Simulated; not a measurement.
## Response to strain in ZrN

Start from ZrN in the rock salt structure (space group Fm-3m, No. 225; a = 4.5864 Å; relaxed with 0.1 eV smearing). Axes: x, y, z lie along the cube axes.

Strains are applied to the cell and any free atomic positions relax; under biaxial strain the out-of-plane vector relaxes too; under stress the whole cell relaxes.

All numbers come from r2SCAN, PAW, 500 eV (without spin-orbit coupling).

Notes on the quantities. energy relative to the base: free energy F.

| variant | energy relative to the base | space group | shortest interatomic distance |
|---|---|---|---|
| base | 0 meV/atom | Fm-3m (No. 225) | 4.334 bohr |
| biaxial strain −1.04 %, plane normal [001], relaxed out of plane | +5.3 meV/atom | I4/mmm (No. 139) | 4.288 bohr |
| biaxial strain +1.87 %, plane normal [001], relaxed out of plane | +15 meV/atom | I4/mmm (No. 139) | 4.300 bohr |
| isotropic strain +0.53 % | +2.5 meV/atom | Fm-3m (No. 225) | 4.357 bohr |
| uniaxial strain ε_yy = −0.88 % | +1.7 meV/atom | I4/mmm (No. 139) | 4.295 bohr |
| uniaxial strain ε_zz = −2.21 % | +11 meV/atom | I4/mmm (No. 139) | 4.238 bohr |
| uniaxial strain ε_zz = −0.78 % | +1.3 meV/atom | I4/mmm (No. 139) | 4.300 bohr |
| tensor shear ε_xz = −0.15 % | 0.0 meV/atom | Immm (No. 71) | 4.334 bohr |
| tensor shear ε_yz = +1.47 % | +4.2 meV/atom | Immm (No. 71) | 4.334 bohr |
| uniaxial stress, 8 GPa compression along x | +4.2 meV/atom | I4/mmm (No. 139) | 4.271 bohr |

Beyond what the load breaks, stability against distortions was not tested. All final runs are without spin polarisation. An odd electron count without spin: ZrN.
